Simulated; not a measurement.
Response to strain and stress in WS2

Start from WS2 in the 2H-MoS2 type structure (space group P6_3/mmc, No. 194; a = 3.154 Å, c = 12.141 Å; layered, stacked along the Cartesian z axis). Axes: x lies along a and z along c of the hexagonal cell.

Strains are applied to the cell and any free atomic positions relax; under stress the whole cell relaxes.

All numbers come from PBE-D3(BJ) (plane waves to 420 eV, PAW, no spin-orbit coupling), earlier PAW set.

Candidates:
(a) uniaxial stress, 2 GPa compression along x
(b) uniaxial stress, 5 GPa compression along x
(c) tensor shear ε_xz = +0.73 %
(d) uniaxial strain ε_xx = +1.05 %
(e) uniaxial strain ε_xx = +0.34 %

For the base:

| Property | Value |
|---|---|
| Smallest direct gap | 1.83 eV |

Task: Order them by smallest direct gap, highest first.

Result: (b) uniaxial stress, 5 GPa compression along x (1.94 eV), (a) uniaxial stress, 2 GPa compression along x (1.88 eV), (c) tensor shear ε_xz = +0.73 % (1.83 eV), (e) uniaxial strain ε_xx = +0.34 % (1.81 eV), (d) uniaxial strain ε_xx = +1.05 % (1.76 eV)

With W present, leaving out spin-orbit coupling can change the band edges. Beyond what the load breaks, stability against distortions was not tested.

The program is an electronic-structure code.
